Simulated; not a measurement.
Data:

End structure of the (100) surface of LaB6 in its 1x1 cell (cut with top plane B, bottom plane 4 B), outermost plane spacing 0.83 Å in the ideal cut:

```
CELL_PARAMETERS angstrom
      4.15509     0.00000     0.00000
      0.00000     4.15509     0.00000
      0.00000     0.00000    31.50000
ATOMIC_POSITIONS crystal
  B  0.19825 0.50000 0.25726
  B  0.50000 0.19825 0.25726
  B  0.50000 0.80175 0.25726
  B  0.80175 0.50000 0.25726
  B  0.50000 0.50000 0.29568
  La 0.00000 0.00000 0.31141
  B  0.50000 0.50000 0.34863
  B  0.20046 0.50000 0.38796
  B  0.50000 0.20046 0.38796
  B  0.50000 0.79954 0.38796
  B  0.79954 0.50000 0.38796
  B  0.50000 0.50000 0.42746
  La 0.00000 0.00000 0.45413
  B  0.50000 0.50000 0.48034
  B  0.19992 0.50000 0.51993
  B  0.50000 0.19992 0.51993
  B  0.50000 0.80008 0.51993
  B  0.80008 0.50000 0.51993
  B  0.50000 0.50000 0.55945
  La 0.00000 0.00000 0.58702
  B  0.50000 0.50000 0.61214
  B  0.19961 0.50000 0.65176
  B  0.50000 0.19961 0.65176
  B  0.50000 0.80039 0.65176
  B  0.80039 0.50000 0.65176
  B  0.50000 0.50000 0.69275
  La 0.00000 0.00000 0.71819
  B  0.50000 0.50000 0.74428
```

Model: 28-atom slab, B24La4, 15.4 Å thick at the start, 9x9x1 mesh, Fermi-Dirac 0.1 eV, dipole correction, all atoms relaxed; start symmetry kept, larger cells not searched; no spin, no spin-orbit, no U.

Predict the surface energy (mean of two unlike faces) from PBE.

3.40 J/m²

Predict the work function of the top face from PBE.

5.57 eV
